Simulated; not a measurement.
Take PbTe in the rock salt structure (space group Fm-3m, No. 225) as the base.

```
PbTe
1.0
    0.00000     3.28473     3.28473
    3.28473     0.00000     3.28473
    3.28473     3.28473     0.00000
Te Pb
1 1
Cartesian
  3.28473   3.28473   3.28473
  0.00000   0.00000   0.00000
```

Cartesian axes are those of the cell as printed.

Method: PBE, no spin-orbit coupling.

For the base:

| Quantity | Result |
|---|---|
| Band gap | 0.83 eV |

Modification: biaxial strain +0.42 %, plane normal [111], relaxed out of plane (Cartesian); in-plane vectors clamped, the third vector and the atoms free.

Problem. Predict the new band gap.

Solution. The band gap drops by 0.04 eV (0.83 eV → 0.79 eV).

Problem. What does the calculation give for the in-plane stress after the change?

Solution. The mean in-plane stress (compression positive) amounts to -0.2 GPa.

Problem. What does the calculation give for the energy relative to the base after the change?

Solution. The energy is nearly the same.

Problem. What does the calculation give for the out-of-plane strain after the change?

Solution. The out-of-plane strain amounts to -0.43 %.

With Pb and Te present, leaving out spin-orbit coupling can change the band edges. Gaps are Kohn–Sham eigenvalue differences; semilocal functionals usually give less than the measured gap. Whether these cells are dynamically stable was not tested.
